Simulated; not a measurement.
Adsorption energy and surface dipole of Cl on the 1x1 (111) surface of fcc Al, one in a 2x1 cell, started at the site 'bridge Al-Al (span 2.9 Å)', worked from the runs' numbers; total energies count from the potentials' own zero.

All values below come from PBE (plane waves to 420 eV, PAW).

Model: slab of 8 Al atoms, 7.0 Å thick at the start under the adsorbate (thin: gaps and levels are the slab's own), 6x12x1 mesh, Fermi-Dirac 0.1 eV, dipole correction, 4 atoms held, the rest relaxed; symmetry of the start imposed; no spin, no spin-orbit, no U, no dispersion correction. At the end it is bonded to 2 Al. In PBE it is, or lies within 0.03 eV of, the lowest of the starts that converged.

| quantity | value |
|---|---|
| slab with the adsorbate | -5379.485 eV |
| clean slab, same cell and mesh | -4298.510 eV |
| reference, ½ Cl2(g) | -1079.444 eV |
| area of the cell | 14.15 Å² |
| change of the step from the bottom to the top vacuum level | 1.017 eV |

What is the adsorption energy against this reference?

E(slab + adsorbate) − E(slab) − E(reference) = -1.53 eV, so in this state the adsorbate is more stable than in the reference, at a coverage of 7.07 a nm².

What dipole does adsorption add to the slab along the outward normal (Helmholtz relation, ε₀ = 0.005526 e/(V·Å))?

p = −ε₀·A·ΔV = -0.080 e·Å = -0.38 D; its negative end points to the vacuum, which raises the vacuum level.
